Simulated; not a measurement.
Time series of an NVE run of WSi2 (C11b type), cell Si36W18, begun in the crystal structure, held near 7 GPa [in the run: it stayed crystalline; density 9.95 g/cm³]. These are PBE (plane waves, PAW) values and carry that method's errors. Free energies are counted from the first row's. On the run's last frame a denser k-mesh moved the forces by 0.055 eV/Å rms, the static pressure by 0.09 GPa and the free energy by 2 meV/atom, which is about how far such values are converged.

| t (fs) | F − F0 (eV) | E_kin (eV) | P (GPa) |
|---|---|---|---|
| 0.0 | 0.000 | 2.075 | 6.81 |
| 36.0 | 0.075 | 2.000 | 7.33 |
| 72.0 | 0.173 | 1.902 | 6.83 |
| 108.0 | -0.017 | 2.092 | 7.19 |
| 144.0 | -0.018 | 2.093 | 6.81 |
| 180.0 | 0.250 | 1.825 | 7.35 |
| 216.0 | -0.084 | 2.159 | 6.85 |
| 252.0 | 0.095 | 1.980 | 7.18 |
| 288.0 | 0.161 | 1.914 | 6.98 |
| 324.0 | -0.008 | 2.082 | 7.14 |
| 360.0 | 0.149 | 1.926 | 6.96 |
| 396.0 | -0.041 | 2.115 | 7.16 |
| 432.0 | 0.030 | 2.044 | 6.95 |
| 468.0 | 0.110 | 1.964 | 7.13 |
| 504.0 | -0.141 | 2.215 | 6.88 |
| 540.0 | -0.141 | 2.215 | 7.07 |
| 576.0 | 0.059 | 2.015 | 6.99 |
| 612.0 | -0.095 | 2.170 | 7.02 |
| 648.0 | 0.126 | 1.949 | 7.04 |
| 684.0 | -0.059 | 2.134 | 7.02 |
| 720.0 | 0.024 | 2.050 | 7.04 |
| 756.0 | 0.365 | 1.710 | 7.17 |
| 792.0 | -0.088 | 2.163 | 7.04 |
| 828.0 | 0.158 | 1.917 | 7.01 |
| 864.0 | 0.156 | 1.918 | 7.14 |
| 900.0 | -0.280 | 2.354 | 6.92 |
| 936.0 | 0.136 | 1.939 | 7.06 |
| 972.0 | 0.038 | 2.037 | 7.05 |
| 1008.0 | -0.095 | 2.169 | 6.95 |
| 1044.0 | 0.159 | 1.916 | 7.12 |
| 1080.0 | -0.020 | 2.095 | 6.96 |
| 1116.0 | 0.371 | 1.704 | 7.21 |
| 1152.0 | -0.054 | 2.129 | 6.97 |
| 1188.0 | 0.051 | 2.024 | 7.08 |
| 1224.0 | 0.412 | 1.663 | 7.12 |
| 1260.0 | -0.275 | 2.350 | 6.97 |
| 1296.0 | 0.195 | 1.880 | 6.96 |
| 1332.0 | 0.438 | 1.638 | 7.34 |
| 1368.0 | -0.054 | 2.129 | 6.90 |
| 1404.0 | 0.143 | 1.932 | 7.18 |
| 1440.0 | 0.080 | 1.995 | 6.96 |
| 1476.0 | 0.179 | 1.896 | 7.16 |
| 1512.0 | 0.094 | 1.981 | 7.00 |
| 1548.0 | -0.318 | 2.392 | 6.88 |
| 1584.0 | 0.571 | 1.505 | 7.27 |
| 1620.0 | 0.028 | 2.047 | 7.08 |
| 1656.0 | -0.227 | 2.301 | 6.85 |
| 1692.0 | 0.294 | 1.780 | 7.18 |
| 1728.0 | -0.196 | 2.270 | 6.87 |
| 1764.0 | 0.063 | 2.012 | 7.13 |
| 1800.0 | 0.095 | 1.980 | 6.96 |
| 1836.0 | 0.077 | 1.998 | 7.12 |
| 1872.0 | 0.152 | 1.922 | 7.03 |
| 1908.0 | -0.077 | 2.151 | 6.95 |
| 1944.0 | -0.173 | 2.247 | 6.98 |
| 1980.0 | 0.145 | 1.930 | 7.02 |
| 2016.0 | 0.037 | 2.038 | 7.11 |
| 2052.0 | 0.167 | 1.908 | 7.02 |
| 2088.0 | 0.191 | 1.884 | 7.16 |
| 2124.0 | -0.172 | 2.246 | 6.92 |
| 2160.0 | 0.064 | 2.009 | 7.06 |
| 2196.0 | -0.101 | 2.176 | 7.02 |
| 2232.0 | 0.126 | 1.949 | 7.05 |
| 2268.0 | 0.197 | 1.878 | 7.10 |
| 2304.0 | -0.141 | 2.215 | 6.95 |
| 2340.0 | 0.187 | 1.888 | 7.15 |
| 2376.0 | 0.069 | 2.006 | 7.05 |
| 2412.0 | 0.106 | 1.969 | 7.11 |
| 2448.0 | 0.300 | 1.775 | 7.10 |
| 2484.0 | -0.186 | 2.260 | 6.95 |
| 2520.0 | 0.021 | 2.053 | 6.97 |

### Question
Estimate the mean temperature and pressure of the run and judge its energy conservation.

### Answer
With 3N − 3 = 159 degrees of freedom, T = 2⟨E_kin⟩/((3N − 3)k_B) = 293 ± 1 K over all steps; mean pressure 7.05 GPa; F + E_kin drifts by 0.00 meV/atom per ps, negligible against the kinetic energy of 37 meV/atom.
